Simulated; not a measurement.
ZnS (I-4m2), PBEsol with spin-orbit coupling, rigid bands run with an electronic-structure code: Condition of this run: biaxial stress xx = yy = -2 GPa (compression positive) (the target of the relaxation). band gap 1.90 eV, N_c = 1.82e18 cm⁻³ and N_v = 1.25e19 cm⁻³ at 300 K, conductivity masses along y (a = (0.00, 2.74, 2.60) Å; b = (2.74, 0.00, 2.60) Å; c = (2.74, 2.74, 0.00) Å) of 0.176 mₑ (electrons) and 0.763 mₑ (holes). Take k_BT = 0.02585 eV.

Problem. What thermal injection velocity √(2k_BT/πm) limits a ballistic channel along the direction named?

Solution. 1.28e7 cm/s for electrons and 6.16e6 cm/s for holes, a ratio of √(m_h/m_e) = 2.08, for dilute carriers.

Problem. Find the intrinsic carrier density and the intrinsic Fermi level.

Solution. n_i = √(N_c N_v) exp(−E_g/2k_BT) = 4.77e18 × exp(−36.75) = 5.2e2 cm⁻³. The level lies (k_BT/2) ln(N_v/N_c) = 25 meV from mid-gap (positive towards the conduction band). Each 0.1 eV added to the gap lowers n_i by a factor of 6.9.

Problem. A film of it is 5 nm thick, with its normal along the direction named. Estimate the confinement energies in an infinite well.

Solution. ħ²π²/(2m t²) = 0.376 eV·nm²/(m/mₑ × t²) gives 85.5 meV for electrons and 19.7 meV for holes, so the gap would widen to about 2.01 eV. Finite barriers and nonparabolic bands lower this, and with several valleys or bands the heaviest mass along the normal sets the lowest level, not this average.

Rigid, parabolic bands with the computed gap; masses take one relaxation time for all states.
